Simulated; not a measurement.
A 40-atom cell of (In,Ga)2O3 started in the bixbyite structure, site fractions In 0.625, Ga 0.375, short-range order -0.60 in the first shell of the mixed sites (0 is random, a negative value favours unlike neighbours), space group I2_13 at the end, an ordered arrangement that its symmetry holds. The mixed sublattice has 16 sites.

The mixing enthalpy is taken against the end members in the bixbyite type (which need not be the stable form of Ga2O3), relaxed in the same cell and mesh.

The numbers are results of PBE (plane waves to 420 eV, PAW), not measurements. No spin–orbit coupling; PBE gaps are too small against experiment. Its k-point mesh 3×3×3, Fermi–Dirac width 0.01 eV.

```json
[
 {"cell": "In2O3", "energy at zero smearing (eV)": "-103187.004"},
 {"cell": "Ga2O3", "energy at zero smearing (eV)": "-74159.163"},
 {"cell": "Ga3In5O12", "energy at zero smearing (eV)": "-92300.213"}
]
```

### Question
Work out the mixing enthalpy per mixed site and the interaction parameter Ω of a regular solution.

### Answer
With x = 6/16 of the second end member, ΔH = [-92300.213 − 10/16 × (-103187.004) − 6/16 × (-74159.163)] / 16 = 84 meV against the separate end members. Ω = ΔH / x(1 − x) = 360 meV.
